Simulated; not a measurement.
Start of a relaxation of Cd(Se,Te) alloy cell Cd8Se5Te3 (zinc blende start), prepared with a machine-learned potential:

```
CELL_PARAMETERS angstrom
     -6.36600     6.36540     6.36540
      6.36540    -6.36600     6.36540
      6.36540     6.36540    -6.36600
ATOMIC_POSITIONS crystal
  Cd 0.99789 0.24985 0.76438
  Cd 0.98739 0.50182 0.48770
  Cd 0.01283 0.74975 0.25006
  Cd 0.25007 0.01259 0.74984
  Cd 0.00182 0.98770 0.98739
  Cd 0.25005 0.23560 0.49812
  Cd 0.25006 0.51283 0.24975
  Cd 0.49812 0.75005 0.73560
  Cd 0.24975 0.75006 0.01283
  Cd 0.50184 0.00184 0.50184
  Cd 0.51259 0.24984 0.25007
  Cd 0.76438 0.49789 0.74985
  Cd 0.48770 0.48739 0.00182
  Cd 0.74984 0.75007 0.51259
  Cd 0.73560 0.99812 0.25005
  Cd 0.74985 0.26438 0.99789
  Se 0.24600 0.49988 0.00035
  Te 0.24596 0.75380 0.75342
  Se 0.25423 0.99235 0.50027
  Se 0.50016 0.24626 0.99993
  Te 0.25380 0.25342 0.24596
  Te 0.50750 0.49976 0.75386
  Se 0.50027 0.75423 0.49235
  Te 0.75386 0.00750 0.99976
  Se 0.49235 0.00027 0.25423
  Se 0.74650 0.24650 0.74650
  Se 0.74626 0.49993 0.50016
  Se 0.00035 0.74600 0.99988
  Te 0.75342 0.74596 0.25380
  Se 0.99993 0.00016 0.74626
  Te 0.99976 0.25386 0.50750
  Se 0.99988 0.50035 0.24600
```

Method: PBE (plane waves to 420 eV, PAW). No spin–orbit coupling. Its k-point mesh 3×3×3, Fermi–Dirac width 0.01 eV.

Held fixed: nothing of the cell; free forces relaxed under 0.03 eV/Å.

### Question
What does it relax into, and how much energy is released?

### Answer
The energy falls by 0.052 eV, and the end has space group R3, which the start had and the run cannot lower.

```
CELL_PARAMETERS angstrom
     -6.35394     6.35285     6.35285
      6.35285    -6.35394     6.35285
      6.35285     6.35285    -6.35394
ATOMIC_POSITIONS crystal
  Cd 0.99826 0.24950 0.76366
  Cd 0.98984 0.50186 0.48717
  Cd 0.01035 0.75240 0.25006
  Cd 0.24995 0.01179 0.75013
  Cd 0.00186 0.98717 0.98984
  Cd 0.24781 0.23586 0.49633
  Cd 0.25006 0.51035 0.25240
  Cd 0.49633 0.74781 0.73586
  Cd 0.25240 0.75006 0.01035
  Cd 0.50397 0.00397 0.50397
  Cd 0.51179 0.25013 0.24995
  Cd 0.76366 0.49826 0.74950
  Cd 0.48717 0.48984 0.00186
  Cd 0.75013 0.74995 0.51179
  Cd 0.73586 0.99633 0.24781
  Cd 0.74950 0.26366 0.99826
  Se 0.24586 0.49981 0.00333
  Te 0.24633 0.75342 0.75061
  Se 0.25384 0.99560 0.50046
  Se 0.50000 0.24962 0.99996
  Te 0.25342 0.25061 0.24633
  Te 0.50428 0.49700 0.75098
  Se 0.50046 0.75384 0.49560
  Te 0.75098 0.00428 0.99700
  Se 0.49560 0.00046 0.25384
  Se 0.74996 0.24996 0.74996
  Se 0.74962 0.49996 0.50000
  Se 0.00333 0.74586 0.99981
  Te 0.75061 0.74633 0.25342
  Se 0.99996 0.00000 0.74962
  Te 0.99700 0.25098 0.50428
  Se 0.99981 0.50333 0.24586
```
